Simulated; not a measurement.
Start from SrTe in the rock salt structure (space group Fm-3m, No. 225; a = 6.719 Å). Axes: x, y, z lie along the cube axes.

The values are results of Kohn–Sham DFT with the PBE functional, run with PAW and 420 eV plane waves, spin-orbit coupling left out, not measurements.

Strains are applied to the cell and any free atomic positions relax.

One change was made to it. Results:

| quantity | base | after |
|---|---|---|
| valence-band top at Γ (three highest levels, from the VBM) | 0.00, 0.00, 0.00 eV | 0.00, -0.04, -0.08 eV |
| smallest direct gap | 2.50 eV | 2.44 eV |
| energy relative to the base (free energy F) | 0 meV/atom | +0.5 meV/atom |
| band gap | 1.78 eV | 1.74 eV |

Task: Name the change that was made.
A) tensor shear ε_xy = +1.43 %
B) tensor shear ε_xy = +2.00 %
C) tensor shear ε_xy = +1.71 %
D) tensor shear ε_xy = +0.86 %

Result: D, tensor shear ε_xy = +0.86 %. For comparison, the valence-band top at Γ in the other runs: tensor shear ε_xy = +1.71 % gives 0.00, -0.09, -0.16 eV; tensor shear ε_xy = +1.43 % gives 0.00, -0.07, -0.13 eV; tensor shear ε_xy = +2.00 % gives 0.00, -0.10, -0.19 eV.

With Te present, leaving out spin-orbit coupling can change the band edges. No phonon test of stability was made.
